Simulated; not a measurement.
Take CsPbBr$_{3}$ in the cubic perovskite structure (space group Pm-3m, No. 221) as the base.

```xyz
5
Lattice="5.8721 0.0000 0.0000 0.0000 5.8721 0.0000 0.0000 0.0000 5.8721" Properties=species:S:1:pos:R:3 pbc="T T T"
Cs     0.0000     0.0000     0.0000
Pb     2.9360     2.9360     2.9360
Br     2.9360     0.0000     2.9360
Br     0.0000     2.9360     2.9360
Br     2.9360     2.9360     0.0000
```

Cartesian axes are those of the cell as printed.

Computed with DFT with PBEsol, PAW potentials and a 420 eV plane-wave cutoff, scalar-relativistic without spin-orbit coupling.

One thing is altered: an isotropic linear strain of −1.20 %, atoms relaxed at fixed cell.

**Question.** Predict the stress tensor and what it implies for the stiffness.

**Answer.** Stress of the strained cell less that of the base (GPa, compression positive):
```
   0.85    0.00    0.00
   0.00    0.85    0.00
   0.00    0.00    0.85
```

Then B = −ΔP/(ΔV/V₀) with ΔV/V₀ = -0.0356 gives secant stiffness values (nonlinear terms included at this strain): B ≈ 24 GPa.

No phonon test of stability was made. Many cubic perovskites are stable only at high temperature; tilts and polar distortions were not tested. This is not the structure that CsPbBr3 has at room temperature and ambient pressure.
